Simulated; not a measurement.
OH on the 1x1 (101) surface of anatase TiO2 (cut with top plane O), one in a 2x1 cell, started at the site 'hollow O-O-O over O at depth 4.4 Å'

Calculation: PBE (plane waves to 420 eV, PAW).

Model: 38-atom slab, 9.4 Å thick at the start under the adsorbate (thin: gaps and levels are the slab's own), 3x4x1 mesh, Fermi-Dirac 0.01 eV, dipole correction, 14 atoms held, the rest relaxed; no symmetry held; spin-polarised, ending with about 1.0 μB a cell; orders that need a larger cell were not tried, no spin-orbit, no U, no dispersion correction. At the end it is bonded to Ti. In PBE this state lies 0.06 eV over the lowest of the starts that converged ('top O #2').

```yaml
adsorption energy against H2O(g) − ½ H2(g): 2.35 eV
gap_of_the_slab_on_its_k_mesh: 0.79 eV
highest_filled_level_below_the_top_vacuum_level: 7.14 eV
change_of_the_step_from_the_bottom_to_the_top_vacuum_level_against_the_clean_slab: -0.32 eV
energy_released_by_relaxation: 1.71 eV
height of the binding atom over the mean of the host atoms within 0.3 Å of the top one: 1.250 Å
magnetic_moment_of_the_cell: 1.00 μB
nearest_host_atoms_of_the_binding_atom: Ti at 2.08 Å, O at 2.17 Å, O at 2.74 Å
largest_move_of_a_host_atom: 0.15 Å
note: in the relaxation the adsorbate left its starting site by 2.3 Å
cost: very roughly 70 core-minutes
```

A negative adsorption energy means that the adsorbate is more stable on the surface than in its reference.
